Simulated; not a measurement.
Consider the formation energy of V_Au in Au (fcc, Fm-3m). Reaction: 31 Au (fcc) → cell A.

Cell A: a supercell of 32 sites of Au (fcc, Fm-3m) with one empty Au site amid 12 Au; spin state with PBE: run without spin, k-point mesh 5×5×5.
```
CELL_PARAMETERS angstrom
      8.31632     0.00000     0.00000
      0.00000     8.31632     0.00000
      0.00000     0.00000     8.31632
ATOMIC_POSITIONS crystal
  Au 0.00000 0.24552 0.24552
  Au 0.24552 0.00000 0.24552
  Au 0.24552 0.24552 0.00000
  Au 0.00000 0.00000 0.50000
  Au 0.00000 0.24552 0.75448
  Au 0.24552 0.00000 0.75448
  Au 0.24911 0.24911 0.50000
  Au 0.00000 0.50000 0.00000
  Au 0.00000 0.75448 0.24552
  Au 0.24911 0.50000 0.24911
  Au 0.24552 0.75448 0.00000
  Au 0.00000 0.50000 0.50000
  Au 0.00000 0.75448 0.75448
  Au 0.24911 0.50000 0.75089
  Au 0.24911 0.75089 0.50000
  Au 0.50000 0.00000 0.00000
  Au 0.50000 0.24911 0.24911
  Au 0.75448 0.00000 0.24552
  Au 0.75448 0.24552 0.00000
  Au 0.50000 0.00000 0.50000
  Au 0.50000 0.24911 0.75089
  Au 0.75448 0.00000 0.75448
  Au 0.75089 0.24911 0.50000
  Au 0.50000 0.50000 0.00000
  Au 0.50000 0.75089 0.24911
  Au 0.75089 0.50000 0.24911
  Au 0.75448 0.75448 0.00000
  Au 0.50000 0.50000 0.50000
  Au 0.50000 0.75089 0.75089
  Au 0.75089 0.50000 0.75089
  Au 0.75089 0.75089 0.50000
```

Reference: Au (fcc, Fm-3m), 32 atoms in the cell, the relaxed perfect crystal repeated, atoms not moved again, k-point mesh 5×5×5 on the run's own vectors.

Plane-wave PAW calculations with the program, its PAW set soft_1, cutoff 420 eV, 500 eV for r2SCAN. The structures are at rest with PBE, within the held lattices; other levels are single points on them. Neutral cells; Fermi-Dirac smearing of at most 0.10 eV in the solids, energies taken to zero width. The lattices are those relaxed with PBE, so at other levels the solids can be strained, which adds to the spread. Larger cells are relaxed from a start prepared with the learned potential CHGNet, on a coarser mesh till forces fall under 0.03 eV/Å, which some starts already meet. A dispersion term (D3(BJ), or D4 for r2SCAN) was computed beside these levels and is taken off wherever the name lacks it. Space groups of crystals are read within 0.01 Å. Nuclei at rest; no vibrational terms. Cells are local rest points, mostly with their start's symmetry. The runs are scalar-relativistic, without spin-orbit coupling. Values are for these cell sizes. Mesh and cell size may move defect energies by 0.1 eV or more. Cell A has symmetry Pm-3m within 0.02 Å and got no random move, so less symmetric positions, which may lie lower, weren't tried.

Predict the value from r2SCAN.

0.67 eV, for 31 Au (fcc) → cell A.

How does the value move with the functional?


```csv
Level,value (eV),less r2SCAN
PBE+D3(BJ),1.09,0.42
r2SCAN+D4,0.85,0.18
```

The levels shown span 0.42 eV, from r2SCAN (0.67) to PBE+D3(BJ) (1.09).
